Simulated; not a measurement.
# Computed paths: interstitial H in beta Si3N4 with all lengths changed by -1 %, charge state +1

Consider interstitial H in beta Si3N4 with all lengths changed by -1 %, charge state +1. The numbers are results of PBE, PAW (plane waves to 420 eV), not measurements.

84-site cell at the strained lattice (strain from the relaxed PBE one, atoms relaxed), a 2×2×2 k-point mesh shifted by half a step along c, smearing 0.01 eV, spin-restricted, no finite-size correction. No zero-point or tunnelling terms. The charge state is imposed; whether it is stable for some Fermi level was not computed. Sites that were not tried may lie lower.

| Route | Start site over the lowest site run (eV) | Hop (Å) | Forward barrier (eV) | Backward barrier (eV) | Neighbours at the start | Neighbours at the saddle | Saddle order |
|---|---|---|---|---|---|---|---|
| H moves alone to another site | 0.51 | 1.56 | 0.55 | 0.55 | N at 1.03; Si at 2.15, 2 Si at 2.16 Å | 2 N at 1.36; 2 Si at 2.03 Å | not checked, on a symmetry element |
| H moves alone to another site | 0.00 | 2.04 | 1.76 | 1.26 | N at 1.09, N at 1.61; 3 Si at 2.20 Å | N at 1.36, N at 1.44, N at 2.08; Si at 1.77, Si at 2.12 Å | not checked |

Paths come from nudged elastic bands with a climbing image. Of the routes that converged and passed our checks, the lowest saddle point lies 1.06 eV above the lowest of the sites run (H moves alone to another site); other sites, such as split forms, and other routes may lie lower. A band can be held on a symmetry element, so unchecked saddle points there may be too high.

The whole set of runs took roughly 4 core-hours.
